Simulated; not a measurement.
(AlSb)3/(InP)6 zinc blende (111) superlattice on GaSb

A (111) superlattice of 3 double layers of AlSb and 6 of InP (both in the zinc blende type), in-plane lattice that of GaSb; the cell holds Al3Sb3In6P6.

The numbers are results of PBE (plane waves to 420 eV, PAW), not measurements. No spin–orbit coupling; with elements this heavy it can move edges by tenths of an eV. Its k-point mesh 6×6×1, Fermi–Dirac width 0.01 eV.

- period: 31.04 Å
- in-plane lattice vector: 4.395 Å
- PBE gap of the superlattice over the mesh and listed points off it: under 0.05 eV

```
CELL_PARAMETERS angstrom
      4.39486     0.00000     0.00000
     -2.19743     3.80606     0.00000
      0.00000     0.00000    31.03830
ATOMIC_POSITIONS crystal
  Al 0.00000 0.00000 0.99598
  Sb 0.00000 0.00000 0.08296
  Al 0.33333 0.66667 0.11171
  Sb 0.33333 0.66667 0.19868
  Al 0.66667 0.33333 0.22757
  Sb 0.66667 0.33333 0.31396
  In 0.00000 0.00000 0.35132
  P  0.00000 0.00000 0.43383
  In 0.33333 0.66667 0.45913
  P  0.33333 0.66667 0.54229
  In 0.66667 0.33333 0.56754
  P  0.66667 0.33333 0.65077
  In 0.00000 0.00000 0.67588
  P  0.00000 0.00000 0.75919
  In 0.33333 0.66667 0.78423
  P  0.33333 0.66667 0.86760
  In 0.66667 0.33333 0.89264
  P  0.66667 0.33333 0.97662
```
